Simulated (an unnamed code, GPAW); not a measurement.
A GPAW input for a self-consistent single point of SnO2 (R-3m, 3 atoms in the cell) (DFT LDA (Perdew-Wang 92), plane waves, GPAW PAW datasets LDA (gpaw-data 1.0.1)):

```python
from ase import Atoms
from ase.units import GPa
from gpaw import GPAW, PW, FermiDirac

atoms = Atoms(['Sn', 'O', 'O'],
              cell=[[1.584753, 0.914957, 4.704581],
                    [-1.584753, 0.914957, 4.704581],
                    [0.000000, -1.829915, 4.704581]],
              positions=[[0.000000, -0.000000, 7.056871],
                         [0.000000, -0.000000, 3.347342],
                         [-0.000000, -0.000001, 10.766401]],
              pbc=True)

calc = GPAW(mode=PW(900),
            xc='LDA',
            kpts={'size': (12, 12, 12), 'gamma': True},
            occupations=FermiDirac(0.01),
            nbands=-6,
            convergence={'density': 1e-05, 'bands': -4},
            symmetry={'symmorphic': False, 'tolerance': 0.0005},
            maxiter=120)

atoms.calc = calc

energy = atoms.get_potential_energy()
print('Energy (eV):', round(energy, 6))
forces = atoms.get_forces()
print('Forces (eV/Ang):')
print(forces.round(5))
stress = atoms.get_stress()
print('Stress (GPa, Voigt):', (stress / GPa).round(4))
```

Translate this input to the unnamed code.

One input that does it (others would too):

Unnamed-code input:
```yaml
# SnO2
crystal:
  lattice:
    - [1.58475300, 0.91495700, 4.70458100]
    - [-1.58475300, 0.91495700, 4.70458100]
    - [0.00000000, -1.82991500, 4.70458100]
  atoms:
    - { symbol: Sn, position_ang: [0.00000000, -0.00000050, 7.05687150] }
    - { symbol: O, position_ang: [0.00000000, -0.00000024, 3.34734231] }
    - { symbol: O, position_ang: [-0.00000000, -0.00000076, 10.76640069] }
kpoints:
  mp_grid: { grid: [12, 12, 12] }
hamiltonian:
  xc: lda
  pseudopotentials: { paw: { folder: ./paw }, kind: paw }
scf:
  occupations: { method: fermi_dirac, width: 0.01 eV }
output:
  forces: true
  eigenvalues: true
  stress: true
```

Basis settings and potentials, where a program has them, do not carry over. This input uses DFT, LDA (PW92), plane waves, PAW files made with PBE. LDA parametrisations can differ slightly between programs.

The starting cell comes from a database of computed structures (which also holds hypothetical and non-ambient phases and stackings), without a prior relaxation at this level. For this run, on top of that: lattice scaled by 0.98.
